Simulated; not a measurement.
MgO₂H₂ (P-3m1, No. 164), treated with RPBE (PAW).

Run with plane-wave cutoff 520 eV, 12×12×8 k mesh (along the axes of the cell as run), Fermi–Dirac smearing 0.01 eV, scalar-relativistic PAW data made under PBE.

Shape and atoms are relaxed at each volume.

The direct gap at Γ against volume; x = 100 ln(V/10.870 Å³). One gap is withheld.

```
V (Å³/atom)      x  gap (eV)
-----------  -----  --------
10.435       -4.08         ?
10.652       -2.03     3.488
10.870        0.00     3.422
11.087        1.98     3.358
11.304        3.91     3.297
```

### Question
Fit a straight line to the rows shown, give the volume deformation potential and predict the withheld gap.

### Answer
Means of the 4 rows: x̄ = 0.965, ȳ = 3.3913 eV. Σ(x − x̄)(y − ȳ) = -0.6308 and Σ(x − x̄)² = 19.605, so the slope is -0.0322 eV per unit of x, and dE_g/d ln V = -3.2 eV. At x = -4.08: 3.3913 + (-0.0322) × (-4.08 − (0.965)) = 3.554 eV. The run gives 3.560 eV, 0.006 eV above the line, as the curve bends the same way over all rows.

Note: this is brucite, a layered crystal. RPBE lacks the dispersion that helps to hold its layers together, so the relaxed cell is far too large (10.870 Å³/atom against 8.197 in the published cell). Nearly all of the volume change here is in the spacing of the layers, so the slope describes these widely spaced layers, not brucite at its measured volume.
